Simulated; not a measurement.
Given:

```xyz
4
Lattice="3.7872 0.0000 0.0000 0.0000 3.7872 0.0000 0.0000 0.0000 3.7872" Properties=species:S:1:pos:R:3 pbc="T T T"
N      0.0000     0.0000     0.0000
Cu     1.8936     0.0000     0.0000
Cu     0.0000     0.0000     1.8936
Cu     0.0000     1.8936     0.0000
```

No spin polarisation.

0.543 electrons added to each cell, a density of 1.0×10^22 cm⁻³, with a uniform compensating background at fixed cell and a 300 K Fermi–Dirac width.

Calculations: r2SCAN, spin-orbit coupling left out. k-mesh 16×16×16 (Γ-centred); smearing 0.0259 eV (Fermi–Dirac).

Estimate the Fermi level relative to the doped band's edge (positive inside the band; to 0.05 eV).

+1.55 eV.

What gap between the host's bands does the calculation give?

0.06 eV.

What gap character does the calculation give?

Indirect, R → M.

Carriers are added with a uniform compensating background; total energy and stress of such cells depend on the potential's zero and are not compared; many-body gap narrowing is missing at this level. No phonon test of stability was made. All final runs are without spin polarisation. The cell was made from Cu3N (space group Pm-3m, No. 221) by this change: electrons 1.0×10^22 cm⁻³.
